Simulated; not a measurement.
The parent structure is LaCoO$_{3}$ (orthorhombic Imma, not the rhombohedral phase of the real material; 10 atoms a cell; ferromagnetic).

```
CELL_PARAMETERS angstrom
      4.61656    -2.71131     0.00000
      4.61656     2.71131     0.00000
     -3.07236     0.00000     4.35104
ATOMIC_POSITIONS crystal
  La 0.24680 0.75320 0.75000
  La 0.75320 0.24680 0.25000
  Co 0.00000 0.50000 0.00000
  Co 0.50000 0.00000 0.50000
  O  0.31219 0.68781 0.25000
  O  0.68781 0.31219 0.75000
  O  0.21605 0.21619 0.71605
  O  0.78395 0.78381 0.28395
  O  0.78381 0.78395 0.78395
  O  0.21619 0.21605 0.21605
```

Level of theory: plane-wave PAW DFT at the PBEsol level (unnamed code 420 eV), no spin-orbit coupling.

One change was made to it. Results:

```tsv
quantity	base	after
magnetic state	ferromagnetic	ferromagnetic
density	7.50 g/cm³	7.51 g/cm³
shortest interatomic distance	1.915 Å	1.914 Å
```

Task: Name the change that was made.
A. P = −1 GPa
B. P = 0.3 GPa
C. P = 3 GPa
D. P = 1.5 GPa
E. P = 7.5 GPa

Result: B, P = 0.3 GPa. For comparison, the density in the other runs: P = 7.5 GPa gives 7.78 g/cm³; P = 1.5 GPa gives 7.56 g/cm³; P = −1 GPa gives 7.45 g/cm³; P = 3 GPa gives 7.61 g/cm³.

The k-mesh is 8×8×8, Γ-centred. The parent was relaxed from a triclinic start and ended in Imma; its stability against other phases is untested. No Hubbard U is applied, and the spin state is the run's own (LaCoO3 ferromagnetic); the run gives a ferromagnetic metal, whereas the real material is a non-magnetic, low-spin insulator at low temperature.
